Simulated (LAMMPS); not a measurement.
Film growth with the substrate temperature varied; first case: 360 Pd atoms arriving one at a time, 3 ps apart with 0.2 eV each, on 1073 Å² of the (001) face of Au (fcc) held at 270 K.

Computed with classical MD, pair style eam, the elements' _u3.eam files (universal-3 set of Foiles, Baskes and Daw), run in LAMMPS.

```csv
T (K),crystalline share,film,roughness,height,below the old surface
270,1.0,crystalline,0.90 Å,5.5 Å,5 of 360
530,1.0,crystalline,0.79 Å,5.4 Å,22 of 360
800,1.0,crystalline,1.1 Å,5.1 Å,55 of 360
```

Caution: growth rates of MD are many orders above those of real deposition.
